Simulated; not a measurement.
**A computed series for PbSe: response to strain**

Start from PbSe in the rock salt structure (space group Fm-3m, No. 225; a = 6.1016 Å). Axes: x, y, z lie along the cube axes.

Strains are applied to the cell and any free atomic positions relax.

Level of theory: PBEsol, PAW, 420 eV (no spin-orbit coupling).

Candidates:
(a) uniaxial strain ε_zz = −2.00 %
(b) uniaxial strain ε_zz = −3.00 %
(c) uniaxial strain ε_zz = −1.50 %
(d) uniaxial strain ε_zz = +0.50 %
(e) uniaxial strain ε_zz = −2.50 %

Notes on the quantities. energy relative to the base: free energy F.

Question: Order them by energy relative to the base, lowest first.

Answer: (d) uniaxial strain ε_zz = +0.50 % (+0.3 meV/atom), (c) uniaxial strain ε_zz = −1.50 % (+2.9 meV/atom), (a) uniaxial strain ε_zz = −2.00 % (+5.3 meV/atom), (e) uniaxial strain ε_zz = −2.50 % (+8.5 meV/atom), (b) uniaxial strain ε_zz = −3.00 % (+13 meV/atom)

Whether these cells are dynamically stable was not tested. All final runs are without spin polarisation.
